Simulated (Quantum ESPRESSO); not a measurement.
## Quantum ESPRESSO run on LaMg₂ (Cmcm, 6 atoms in the cell): self-consistent single point

Level of theory: LDA (PZ), GBRV 1.5 ultrasoft (LDA) pseudopotentials (plane waves; Quantum ESPRESSO).

Input:

```fortran
&CONTROL
 calculation = 'scf',
 prefix = 'LaMg2',
 outdir = './out',
 pseudo_dir = './',
 tprnfor = .true.,
 tstress = .true.,
/
&SYSTEM
 ibrav = 9,
 celldm(1) = 19.09798796,
 celldm(2) = 0.6007349929,
 celldm(3) = 0.5480753437,
 nat = 6,
 ntyp = 2,
 ecutwfc = 40,
 ecutrho = 200,
 occupations = 'smearing',
 smearing = 'methfessel-paxton',
 degauss = 0.0147,
/
&ELECTRONS
 conv_thr = 1.0d-9,
 mixing_beta = 0.7,
/
ATOMIC_SPECIES
La   138.9055  la_lda_v1.uspp.F.UPF
Mg    24.3050  mg_lda_v1.4.uspp.F.UPF
ATOMIC_POSITIONS {bohr}
La   -9.54899398    2.07532016   -7.85035223
La   -9.54899398   -2.07532016   -2.61678408
Mg  -15.88589736    1.80662649   -7.85035223
Mg   -3.21209059   -1.80662649   -2.61678408
Mg  -15.88589736   -1.80662649   -2.61678408
Mg   -3.21209059    1.80662649   -7.85035223
K_POINTS {automatic}
5 5 5  0 0 0
```

Output, abridged:

```
     G-vector sticks info
     --------------------
     sticks:   dense  smooth     PW     G-vecs:    dense   smooth      PW
     Sum        1739    1401    405                54757    39235    6171

     bravais-lattice index     =            9
     lattice parameter (alat)  =      19.0980  a.u.
     unit-cell volume          =    1146.7165 (a.u.)^3
     number of atoms/cell      =            6
     number of atomic types    =            2
     number of electrons       =        62.00
     number of Kohn-Sham states=           37
     kinetic-energy cutoff     =      40.0000  Ry
     charge density cutoff     =     200.0000  Ry
     scf convergence threshold =      1.0E-09
     mixing beta               =       0.7000
     number of iterations used =            8  plain     mixing
     Exchange-correlation=  SLA  PZ   NOGX NOGC
                           (   1   1   0   0   0   0   0)

     crystal axes: (cart. coord. in units of alat)
               a(1) = (   0.500000   0.300367   0.000000 )
               a(2) = (  -0.500000   0.300367   0.000000 )
               a(3) = (   0.000000   0.000000   0.548075 )

     reciprocal axes: (cart. coord. in units 2 pi/alat)
               b(1) = (  1.000000  1.664628 -0.000000 )
               b(2) = ( -1.000000  1.664628  0.000000 )
               b(3) = (  0.000000 -0.000000  1.824567 )

     ./la_lda_v1.uspp.F.UPF
     Pseudo is Ultrasoft + core correction, Zval = 11.0
     Using radial grid of  995 points,  8 beta functions with:
     Q(r) pseudized with  8 coefficients,  rinner =    1.700   1.700   1.700
                                                       1.700   1.700   1.700
                                                       1.700

     ./mg_lda_v1.4.uspp.F.UPF
     Pseudo is Ultrasoft, Zval = 10.0
     Using radial grid of  821 points,  7 beta functions with:
     Q(r) pseudized with  8 coefficients,  rinner =    1.200   1.200   1.200
                                                       1.200   1.200

     atomic species   valence    mass     pseudopotential
     La               11.00   138.90550     La( 1.00)
     Mg               10.00    24.30500     Mg( 1.00)

      8 Sym. Ops., with inversion, found ( 4 have fractional translation)

   Cartesian axes

     site n.     atom                  positions (alat units)
         1        La     tau(   1) = (  -0.5000000   0.1086670  -0.4110565  )
         2        La     tau(   2) = (  -0.5000000  -0.1086670  -0.1370188  )
         3        Mg     tau(   3) = (  -0.8318100   0.0945977  -0.4110565  )
         4        Mg     tau(   4) = (  -0.1681900  -0.0945977  -0.1370188  )
         5        Mg     tau(   5) = (  -0.8318100  -0.0945977  -0.1370188  )
         6        Mg     tau(   6) = (  -0.1681900   0.0945977  -0.4110565  )

     number of k points=    27  Methfessel-Paxton smearing, width (Ry)=  0.0147
                       cart. coord. in units 2pi/alat
        k(    1) = (   0.0000000   0.0000000   0.0000000), wk =   0.0160000
        k(    2) = (   0.0000000   0.0000000   0.3649133), wk =   0.0320000
        k(    3) = (   0.0000000   0.0000000   0.7298267), wk =   0.0320000
   [... 24 lines left out ...]

     Dense  grid:    54757 G-vectors     FFT dimensions: (  54,  54,  48)

     Smooth grid:    39235 G-vectors     FFT dimensions: (  45,  45,  48)

     Initial potential from superposition of free atoms

     starting charge      60.7419, renormalised to      62.0000

     negative rho (up, down):  1.710E-01 0.000E+00

     Self-consistent Calculation

     iteration #  1     ecut=    40.00 Ry     beta= 0.70
     Davidson diagonalization with overlap
     ethr =  1.00E-02,  avg # of iterations =  2.1

     negative rho (up, down):  1.129E-01 0.000E+00

     total energy              =    -704.25419557 Ry
     estimated scf accuracy    <       0.75755069 Ry

     iteration #  2     ecut=    40.00 Ry     beta= 0.70
     Davidson diagonalization with overlap
     ethr =  1.22E-03,  avg # of iterations =  8.2

     negative rho (up, down):  1.239E-01 0.000E+00

     total energy              =    -704.47802961 Ry
     estimated scf accuracy    <       1.19977731 Ry

     iteration #  3     ecut=    40.00 Ry     beta= 0.70
     Davidson diagonalization with overlap
     ethr =  1.22E-03,  avg # of iterations =  4.1

     negative rho (up, down):  1.303E-01 0.000E+00

     total energy              =    -704.64789487 Ry
     estimated scf accuracy    <       0.02726660 Ry

   [... 6 blocks of this kind left out ...]

     iteration # 10     ecut=    40.00 Ry     beta= 0.70
     Davidson diagonalization with overlap
     ethr =  1.32E-10,  avg # of iterations =  4.5

     negative rho (up, down):  1.238E-01 0.000E+00

     total energy              =    -704.66260201 Ry
     estimated scf accuracy    <       0.00000007 Ry

     iteration # 11     ecut=    40.00 Ry     beta= 0.70
     Davidson diagonalization with overlap
     ethr =  1.14E-10,  avg # of iterations =  4.6

     negative rho (up, down):  1.238E-01 0.000E+00

     End of self-consistent calculation

          k = 0.0000 0.0000 0.0000 (  4917 PWs)   bands (ev):

   -67.5768 -67.5760 -67.5760 -67.5759 -35.0205 -35.0178 -35.0158 -35.0149
   -35.0133 -35.0104 -35.0079 -35.0075 -35.0069 -35.0065 -35.0048 -35.0025
   -25.5852 -25.4592  -9.5090  -9.3417  -9.2991  -9.1500  -8.9294  -8.8182
     2.0205   4.9649   5.6307   5.9145   6.6128   6.7306   7.6381   7.7363
     7.9633   8.2102   8.5322   8.8509   8.9665

          k = 0.0000 0.0000 0.3649 (  4919 PWs)   bands (ev):

   -67.5768 -67.5761 -67.5760 -67.5759 -35.0203 -35.0182 -35.0161 -35.0154
   -35.0123 -35.0104 -35.0089 -35.0069 -35.0063 -35.0059 -35.0049 -35.0033
   -25.5732 -25.4713  -9.5074  -9.3662  -9.2844  -9.1637  -8.9090  -8.8266
     2.2608   4.6612   5.7760   6.1386   6.4340   6.5496   7.5035   7.5168
     8.0355   8.4312   8.5063   8.7883   9.0296

   [... 25 blocks of this kind left out ...]

     the Fermi energy is     7.6385 ev

!    total energy              =    -704.66260200 Ry
     estimated scf accuracy    <          8.7E-10 Ry
     smearing contrib. (-TS)   =       0.00098515 Ry
     internal energy E=F+TS    =    -704.66358715 Ry

     The total energy is F=E-TS. E is the sum of the following terms:
     one-electron contribution =    -440.48228458 Ry
     hartree contribution      =     220.38055518 Ry
     xc contribution           =    -163.22841494 Ry
     ewald contribution        =    -321.33344281 Ry

     convergence has been achieved in  11 iterations

     negative rho (up, down):  1.238E-01 0.000E+00

     Forces acting on atoms (cartesian axes, Ry/au):

     atom    1 type  1   force =     0.00000000   -0.00052714    0.00000000
     atom    2 type  1   force =     0.00000000    0.00052714   -0.00000000
     atom    3 type  2   force =    -0.00212424   -0.00120863    0.00000000
     atom    4 type  2   force =     0.00212424    0.00120863    0.00000000
     atom    5 type  2   force =    -0.00212424    0.00120863    0.00000000
     atom    6 type  2   force =     0.00212424   -0.00120863    0.00000000

     Total force =     0.004945     Total SCF correction =     0.000055

     negative rho (up, down):  1.238E-01 0.000E+00
          total   stress  (Ry/bohr**3)                   (kbar)     P=      -25.34
  -0.00018951   0.00000000   0.00000000          -27.88        0.00        0.00
   0.00000000  -0.00016606   0.00000000            0.00      -24.43        0.00
   0.00000000   0.00000000  -0.00016111            0.00        0.00      -23.70

   JOB DONE.
```

The run converged in 11 iterations.

The starting cell comes from a database of computed structures (which also holds hypothetical and non-ambient phases and stackings), without a prior relaxation at this level.

Cost on one core of a shared machine: roughly 4 min.
